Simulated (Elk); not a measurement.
Elk run on SnSb (Fm-3m, 2 atoms in the cell): self-consistent single point.

Method of the run: PBEsol, all-electron FP-LAPW, Elk's shipped species files, default APW+lo basis (Elk 10.2.4).

The change in words: lattice scaled by 0.98. Reference geometry:
```
CELL_PARAMETERS angstrom
      0.00000     3.06931     3.06931
      3.06931     0.00000     3.06931
      3.06931     3.06931     0.00000
ATOMIC_POSITIONS crystal
  Sn 0.50000 0.50000 0.50000
  Sb 0.00000 0.00000 0.00000
```

Reference input (self-consistent single point, DFT, PBEsol, all-electron FP-LAPW, Elk's shipped species files, default APW+lo basis): xctype = 22; rgkmax = 7; stype = 3; swidth = 0.00367493 Ha; ngridk = 12 12 12. This run's input differs from it in these lines:

```diff
@@ -16,3 +16,3 @@
 scale
-  8.202658277
+  8.038605646
```

The program printed (abridged):

```
│ Self-consistent loop started │
│ Loop number : 1 │
 total energy                :     -12664.0354269
│ Loop number : 2 │
 total energy                :     -12664.0267201
RMS change in Kohn-Sham potential (target) :   0.8817493272E-01 (  0.1000000000E-05)
Absolute change in total energy (target)   :   0.8706890074E-02 (  0.1000000000E-03)
│ Loop number : 3 │
 total energy                :     -12663.9124231
RMS change in Kohn-Sham potential (target) :   0.8654840450E-01 (  0.1000000000E-05)
Absolute change in total energy (target)   :   0.1164737074     (  0.1000000000E-03)
│ Loop number : 4 │
   [... lines left out ...]
Absolute change in total energy (target)   :   0.1107120732E-02 (  0.1000000000E-03)
│ Loop number : 13 │
 total energy                :     -12657.2730746
RMS change in Kohn-Sham potential (target) :   0.8840401657E-07 (  0.1000000000E-05)
Absolute change in total energy (target)   :   0.2903961995E-03 (  0.1000000000E-03)
│ Loop number : 14 │
 total energy                :     -12657.2730760
RMS change in Kohn-Sham potential (target) :   0.3650641373E-07 (  0.1000000000E-05)
Absolute change in total energy (target)   :   0.7121146518E-04 (  0.1000000000E-03)
Convergence targets achieved

│ Loop number : 15 │

Energies :
 Fermi                       :     0.246927202820
 total energy                :     -12657.2730772

Density of states at Fermi energy :    25.66698029
 (states/Hartree/unit cell)

Estimated indirect band gap :   0.8665875285E-03
 from k-point     52 to k-point     12
Estimated direct band gap   :   0.3039884013E-01
 at k-point     12

Charges :
 core                        :    66.00000000
 valence                     :    35.00000000
 interstitial                :    3.834298715
 muffin-tins (core leakage)
  species :    1 (Sn)
   atom    1                 :    48.12563885     (  0.6754910194E-04)
  species :    2 (Sb)
   atom    1                 :    49.04006243     (  0.7988283709E-03)
 total in muffin-tins        :    97.16570129
 total calculated charge     :    100.9941376
 total charge                :    101.0000000
 error                       :   0.5862353228E-02

│ Self-consistent loop stopped │
```

The run converged in 15 iterations. The count includes the last loop, which Elk runs after its targets are met. Against the reference run the free energy rises by 2.2 meV/atom.

The starting cell comes from a database of computed structures (which also holds hypothetical and non-ambient phases and stackings), without a prior relaxation at this level. For this run, on top of that: lattice scaled by 0.98. Spin-orbit coupling is off. Values depend on the basis (sphere radii, cutoffs, local orbitals), which need not be converged. The run gives no clean gap (levels at the Fermi energy touch, overlap or are partly filled at this smearing), which alone does not show that the compound is a metal. The log's line on a gap gives a spacing of levels on this mesh, which the program prints for metals too.
